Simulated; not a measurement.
Starting geometry of a relaxation of a model of amorphous In$_{9}$Ga$_{9}$Zn$_{9}$O$_{38}$Si, as a machine-learned potential (CHGNet) left it. It is a model cell: composition and starting density were chosen by hand, and all elements were melted together.

```xyz
66
Lattice="9.4298 0.0000 0.0000 0.0000 9.4298 0.0000 0.0000 0.0000 9.4298" Properties=species:S:1:pos:R:3 pbc="T T T"
In     0.4815     8.1213     0.9225
In     3.9945     5.3707     2.5886
In     5.2110     2.1872     1.1490
In     0.1975     0.8193     5.1182
In     3.7315     8.0361     1.0424
In     0.8182     3.9850     3.7031
In     6.3350     5.7218     8.5286
In     7.0834     5.4197     2.2298
In     2.2850     0.4069     8.1136
Ga     7.9339     3.8410     6.4595
Ga     5.1910     2.3276     7.6125
Ga     6.1923     6.2274     5.3372
Ga     6.4458     1.2085     5.2545
Ga     2.0077     6.7369     8.0584
Ga     9.4037     4.3362     0.1010
Ga     5.0713     8.2406     6.9633
Ga     8.3646     1.5346     8.3950
Ga     3.3445     1.5535     4.9969
Zn     2.0331     1.8828     1.8063
Zn     6.7225     9.0367     0.2741
Zn     8.1683     1.8902     2.1415
Zn     3.2525     3.9314     9.2017
Zn     8.3575     8.0495     7.0225
Zn     2.2148     7.3098     4.4808
Zn     3.4548     5.0339     5.8734
Zn     5.4297     8.6855     3.4344
Zn     1.4829     3.2051     7.0040
O      4.8928     1.2290     3.9920
O      0.5979     8.0621     8.1944
O      2.1645     6.6613     0.5606
O      8.2784     5.8116     0.4515
O      3.5901     8.1352     8.1983
O      4.8875     6.2058     6.7096
O      7.4397     7.5401     2.8728
O      6.4740     1.5001     8.8690
O      5.1366     4.0200     8.5911
O      2.0982     6.4220     6.2621
O      6.8258     3.2833     1.8981
O      8.5040     0.4123     0.7228
O      3.4857     3.4210     1.7122
O      5.7130     5.2171     3.8919
O      6.0386     8.0992     5.2479
O      1.5437     4.6380     8.4670
O      2.5025     5.1407     4.0157
O      5.2980     9.4205     1.5306
O      8.7907     5.5595     3.7195
O      2.1500     0.3193     5.8761
O      6.6231     7.8655     8.1343
O      0.7457     7.7805     2.9869
O      1.7647     1.9642     3.7964
O      0.3824     3.2635     1.6505
O      6.3690     2.9158     6.1135
O      3.3066     3.0751     6.1699
O      5.0002     0.6885     6.5678
O      7.5527     5.6601     6.5493
O      0.8013     1.8239     8.2079
O      0.0515     3.2403     5.5971
O      5.2599     6.2228     1.0549
O      3.7454     7.5358     3.1792
O      3.7184     1.9189     8.8329
O      8.0925     0.6625     6.6836
O      9.0552     7.9777     5.1842
O      2.1344     0.1457     0.9479
O      8.2596     3.4939     8.2886
O      7.8948     1.1781     3.9719
Si     8.8015     7.2465     3.7428
```

Level of theory: PBE, scalar-relativistic without spin-orbit coupling (plane waves to 420 eV, PAW). Sampling: the zone centre alone; Fermi-Dirac width 0.02 eV; no spin polarisation. The cell may change its shape at fixed volume.

Bonds are counted up to In-In 3.12 Å, In-Ga 2.90 Å, In-Zn 2.90 Å, In-O 2.82 Å, In-Si 2.78 Å, Ga-Ga 2.68 Å, Ga-Zn 2.68 Å, Ga-O 2.62 Å, Ga-Si 2.56 Å, Zn-Zn 2.68 Å, Zn-O 2.58 Å, Zn-Si 2.56 Å, O-O 1.58 Å, O-Si 2.12 Å, Si-Si 2.60 Å. Two cations that share two anions don't count as bonded, nor two that share one unless they lie closer than In-In 3.04 Å, In-Ga 2.82 Å, In-Zn 2.82 Å, In-Si 2.71 Å, Ga-Ga 2.61 Å, Ga-Zn 2.61 Å, Ga-Si 2.49 Å, Zn-Zn 2.61 Å, Zn-Si 2.49 Å, Si-Si 2.38 Å.

Q: What does the relaxation do?

A: The energy falls by 3 meV/atom in 9 steps, and the largest force component goes from 0.35 to 0.016 eV/Å. The run converged. Stress components of up to 1.1 GPa stay. Mean coordination at one set of cut-offs (metal atoms count anions alone where O, N, F or Cl are present): In 5.67 to 5.67, Ga 4.89 to 4.89, Zn 4.22 to 4.22, O 3.61 to 3.61, Si 4.00 to 4.00.

Q: Which 6 atoms move most, and how (Å, apart from the cell's own change and a common shift)?

A: 
```csv
atom,dx,dy,dz
In1,0.10,0.13,0.01
O56,0.00,-0.08,-0.11
O31,-0.10,-0.09,-0.01
O29,-0.10,-0.07,0.04
O63,0.09,0.06,-0.01
In9,0.10,0.04,-0.02
```
